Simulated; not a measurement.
One base run on La₂S₃ (R-3m, 5 atoms in the cell) and variants with one or two settings moved

```
La2S3
1.0
    2.00687     1.15867     9.31608
   -2.00687     1.15867     9.31608
    0.00000    -2.31733     9.31608
La S
2 3
Direct
  0.39900   0.39900   0.39900
  0.60100   0.60100   0.60100
  0.00000   0.00000   0.00000
  0.20800   0.20800   0.20800
  0.79200   0.79200   0.79200
```

Base run A: PBE, self-consistent single point.

Its settings: basis.ecutwfc = 420 eV; kpoints.mp_grid.grid = 5 5 5; hamiltonian.xc = pbe; hamiltonian.pseudopotentials = {kind: paw} (the program's default PAW files); scf.occupations.method = cold; scf.occupations.width = 0.05 eV.

The starting cell was generated: these elements placed on a structure prototype, without a prior relaxation; it need not be a known phase or ordering of this composition. In the base run, with a pressure of about 4 GPa the cell is away from its equilibrium volume at this level. In the base run, forces exceed 1 eV/Å. The program's pressure includes its estimate of the finite-basis (Pulay) stress.

ΔF is the free energy per atom less that of run A. A dash stands where there is no value to compare (another energy zero or no entropy term, no result, no spin, no clean gap, or a mesh too coarse for one). Total energies depend on the potentials, the functional and any Hubbard or dispersion term, so they are compared only between runs that share all of them.

These are the values that this program gave, and no reference. Runs A, B, D and F describe the same crystal at the same level, so their gaps differ only because their meshes sample different k-points. A gap on a mesh can miss the band edges and is an upper bound to the true gap at this level.

Runs:
- B: kpoints.mp_grid.grid: 5 5 5 → 7 7 7
- C: magnetization.noncollinear: default → true; magnetization.spin_orbit: default → true [PBE with spin-orbit coupling]
- D: 1 x 1 x 2 supercell, mesh divided and rounded up; kpoints.mp_grid.grid: 5 5 5 → 5 5 3
- E: scf.occupations.method: cold → fixed; scf.occupations.width: 0.05 eV → default
- F: kpoints.mp_grid.shift: default → 0 0 0.5
- G: scf.mixing.preconditioner: default (the program chose Resta) → kerker_dos
- H: scf.mixing.algorithm: default (the program chose MSR1) → msr1; scf.mixing.ndim: default → 2
- I: scf.eigensolver.kind: default (the program chose band_cg) → davidson

```tsv
run	ΔF (meV/atom)	pressure (GPa)	largest force (eV/Å)	gap on the mesh (eV)	k-points	valence electrons
A	0.00	3.57	2.312	0.730	19	40
B	-0.61	3.56	2.304	0.728	44	40
C	–	3.55	2.310	0.723	19	40
D	-0.49	3.56	2.306	0.625	24	80
E	0.00	3.57	2.312	0.730	19	40
F	-0.99	3.56	2.299	0.682	39	40
G	0.00	3.57	2.312	0.730	19	40
H	0.00	3.57	2.312	0.730	19	40
I	0.00	3.57	2.312	0.730	19	40
```

Run D against A: The free energy is nearly the same (within 1 meV/atom), the pressure moves little (3.57 to 3.56 GPa), the largest force hardly changes (2.312 to 2.306 eV/Å) and the gap on the mesh goes from 0.730 to 0.625 eV.

Run B against A: The free energy is nearly the same (within 1 meV/atom), the pressure hardly changes (3.57 to 3.56 GPa), the largest force moves little (2.312 to 2.304 eV/Å) and the gap on the mesh moves little (0.730 to 0.728 eV).

Run F against A: The free energy is nearly the same (within 1 meV/atom), the pressure hardly changes (3.57 to 3.56 GPa), the largest force goes from 2.312 to 2.299 eV/Å and the gap on the mesh goes from 0.730 to 0.682 eV.

Keys are those of the program.
